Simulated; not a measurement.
We consider Al2O3 (C2/m, No. 12, 10 atoms in the cell; start mp-7048; another space group than a measured phase of this formula), described by PBE (plane waves, PAW).

Settings: plane-wave cutoff 500 eV, 14×14×8 k mesh (along the axes of the cell as run), Fermi–Dirac smearing 0.05 eV, scalar-relativistic PAW data made under PBE.

Cell (relaxed at this level):

```cif
data_Al8O12
_chemical_formula_sum 'Al8 O12'
_space_group_name_H-M_alt 'C2/m'
_space_group_IT_number 12
_space_group_name_Hall '-C 2y'
_cell_length_a 11.93432
_cell_length_b 2.94100
_cell_length_c 5.67160
_cell_angle_alpha 90.000
_cell_angle_beta 104.035
_cell_angle_gamma 90.000
loop_
_atom_site_label
_atom_site_type_symbol
_atom_site_symmetry_multiplicity
_atom_site_Wyckoff_symbol
_atom_site_fract_x
_atom_site_fract_y
_atom_site_fract_z
_atom_site_occupancy
Al1 Al 4 i 0.09009 0.00000 0.79567 1
Al2 Al 4 i 0.15786 0.50000 0.31677 1
O1 O 4 i 0.16010 0.00000 0.10895 1
O2 O 4 i 0.49500 0.00000 0.25756 1
O3 O 4 i 0.17365 0.00000 0.56759 1
```
(The calculation used a cell of 10 atoms; values per cell refer to that cell.)

**Question.** Give the computed band gap.

**Answer.** 
band gap: 4.46 eV (on the SCF k mesh)

Note: the relaxation could not lower the start's symmetry, so the cell can be a saddle point above a distorted one.

Cost on a shared machine: about 18 core-minutes (a rough figure).

A start named mp-… is a Materials Project structure, which need not be a measured phase.
